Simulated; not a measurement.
**Thickness series in Os**

Consider Os in the hcp (Mg type) structure (space group P6_3/mmc, No. 194).

```xyz
2
Lattice="2.7389 0.0000 0.0000 -1.3694 2.3719 0.0000 0.0000 0.0000 4.3168" Properties=species:S:1:pos:R:3 pbc="T T T"
Os     0.0000     1.5813     3.2376
Os     1.3694     0.7906     1.0792
```

Cartesian axes are those of the cell as printed.

Free-standing slabs (1 atom(s) a layer) normal to the z axis with 15 Å of vacuum; in-plane cell held at bulk.

Computed with r2SCAN, spin-orbit coupling left out, earlier PAW set.

Notes on the quantities. excess energy per area of both faces: slab less bulk energy over the cell's area: twice a surface energy; uncertain by up to 0.2 J/m²; layer's space group: with vacuum.

| variant | shortest interatomic distance | excess energy per area of both faces | layer's space group | thickness between the outermost nuclei |
|---|---|---|---|---|
| base | 2.676 Å | – | – | – |
| 1 layer | 2.739 Å | – | P6/mmm (No. 191) | – |
| 2 layers | ___ | ___ | P-3m1 (No. 164) | 2.01 Å |
| 3 layers | 2.613 Å | ___ | P-6m2 (No. 187) | 4.16 Å |
| 4 layers | 2.618 Å | ___ | P-3m1 (No. 164) | 6.34 Å |
| 5 layers | 2.605 Å | 6.6 J/m² | P-6m2 (No. 187) | 8.50 Å |
| 6 layers | 2.606 Å | 6.4 J/m² | P-3m1 (No. 164) | 10.64 Å |
| 7 layers | 2.613 Å | 6.4 J/m² | P-6m2 (No. 187) | 12.82 Å |

Task: What belongs in the blanks?

Result: 
- 2 layers, shortest interatomic distance: 2.557 Å
- 2 layers, excess energy per area of both faces: 6.09 J/m²
- 3 layers, excess energy per area of both faces: 6.1 J/m²
- 4 layers, excess energy per area of both faces: 6.5 J/m²

The excess energy carries the mismatch between the slab's and the bulk's meshes. No phonon test of stability was made. All final runs are without spin polarisation.
